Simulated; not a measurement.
InP: response to strain

The reference is InP in the zinc blende structure (space group F-43m, No. 216).

```
InP
1.0
    0.00000     2.97990     2.97990
    2.97990     0.00000     2.97990
    2.97990     2.97990     0.00000
P In
1 1
Direct
  0.75000   0.75000   0.75000
  0.00000   0.00000   0.00000
```

Cartesian axes are those of the cell as printed.

Strains are applied to the cell and any free atomic positions relax; under biaxial strain the out-of-plane vector relaxes too; under stress the whole cell relaxes.

Levels (PAW, earlier PAW set): PBE (420 eV, spin-orbit coupling left out); PBEsol (420 eV, without spin-orbit coupling).

The base cell above is that of PBE; each level relaxes its own structures.

Notes on the quantities. energy relative to the base: free energy F.

```tsv
case	energy relative to the base, PBE	energy relative to the base, PBEsol
biaxial strain −3.70 %, plane normal [001], relaxed out of plane	+21 meV/atom	+21 meV/atom
isotropic strain −5.47 %	+163 meV/atom	+175 meV/atom
isotropic strain −5.28 %	+150 meV/atom	+162 meV/atom
uniaxial strain ε_yy = +3.58 %	+8.9 meV/atom	+9.3 meV/atom
uniaxial strain ε_zz = +0.46 %	+0.2 meV/atom	+0.2 meV/atom
uniaxial strain ε_zz = +1.82 %	+2.3 meV/atom	+2.4 meV/atom
uniaxial strain ε_zz = +3.12 %	+6.8 meV/atom	+7.1 meV/atom
uniaxial stress, 3 GPa tension along z	+12 meV/atom	+11 meV/atom
uniaxial stress, 5 GPa compression along z	+65 meV/atom	+65 meV/atom
strain tensor (xx, yy, zz, yz, xz, xy) = (−0.81, +0.14, +2.16, +0.82, +0.14, −0.38) %	+3.7 meV/atom	+3.8 meV/atom
uniaxial stress, 0.5 GPa compression along x	+0.4 meV/atom	+0.4 meV/atom
tensor shear ε_xy = +0.57 %	+0.4 meV/atom	+0.4 meV/atom
```

The two levels differ by at most about 12 meV/atom. They put the cases in the same order.

Stability under load was not tested beyond the relaxation.
